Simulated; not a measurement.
# EuGeO3 (Pm-3m, No. 221; start mp-865181)

Calculation: PBEsol (plane waves, PAW).

Run with plane-wave cutoff 520 eV, 14×14×14 k mesh, Fermi–Dirac smearing 0.05 eV, spin-polarised start, scalar-relativistic PAW data made under PBE.

Cell (relaxed with PBEsol):

```xyz
5
Lattice="3.8369 0.0000 0.0000 0.0000 3.8369 0.0000 0.0000 0.0000 3.8369" Properties=species:S:1:pos:R:3 pbc="T T T"
Eu     1.9184     1.9184     1.9184
Ge     0.0000     0.0000     0.0000
O      0.0000     0.0000     1.9184
O      1.9184     0.0000     0.0000
O      0.0000     1.9184     0.0000
```

```
Property                                           Value
-----------------------------------------------  -------
magnetic moment (largest site, within a sphere)  6.62 μB
```

Note: the magnetic order was assumed, not searched for or taken from measurement; the 4f shell is treated without U or exact exchange, so its levels and filling can be wrong; functionals without U or exact exchange can leave correlated insulators metallic, so the missing gap need not be real.

Moments are spin moments.

Spin–orbit coupling is not included.

A start named mp-… is a Materials Project structure, which can be a computed phase never made.
